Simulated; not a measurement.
# HgTe, carrier doping

Consider HgTe (space group P3_121, No. 152; a = 4.748 Å, c = 10.405 Å; a cell from a computed database, its experimental status unchecked; made of chains).

Carriers are added at fixed cell with a uniform background; the Fermi–Dirac width is that of 300 K.

Levels (PAW, earlier PAW set): PBE (420 eV, no spin-orbit coupling); r2SCAN (500 eV, spin-orbit coupling left out).

The base cell above is that of PBE; each level relaxes its own structures.

```json
[
 {"case": "electrons 2.0×10^21 cm⁻³", "largest internal atomic displacement, PBE": "0.308 Å", "largest internal atomic displacement, r2SCAN": "0.068 Å"},
 {"case": "electrons 3.0×10^21 cm⁻³", "largest internal atomic displacement, PBE": "0.463 Å", "largest internal atomic displacement, r2SCAN": "0.114 Å"},
 {"case": "electrons 5.0×10^21 cm⁻³", "largest internal atomic displacement, PBE": "0.252 Å", "largest internal atomic displacement, r2SCAN": "0.234 Å"},
 {"case": "holes 2.0×10^21 cm⁻³", "largest internal atomic displacement, PBE": "0.024 Å", "largest internal atomic displacement, r2SCAN": "0.028 Å"},
 {"case": "holes 3.0×10^21 cm⁻³", "largest internal atomic displacement, PBE": "0.026 Å", "largest internal atomic displacement, r2SCAN": "0.038 Å"},
 {"case": "holes 5.0×10^21 cm⁻³", "largest internal atomic displacement, PBE": "0.030 Å", "largest internal atomic displacement, r2SCAN": "0.045 Å"}
]
```

The two levels differ by at most about 0.349 Å. They disagree on the order of electrons 5.0×10^21 cm⁻³ and electrons 2.0×10^21 cm⁻³ and of 1 more pair.

Carriers are added with a uniform compensating background; total energy and stress of such cells depend on the potential's zero and are not compared; many-body gap narrowing is missing at this level. Whether these cells are dynamically stable was not tested. All final runs are without spin polarisation. No dispersion term is included, though the crystal is made of layers, chains or molecules, so its spacings can come out too wide. This is not the structure that HgTe has at room temperature and ambient pressure.
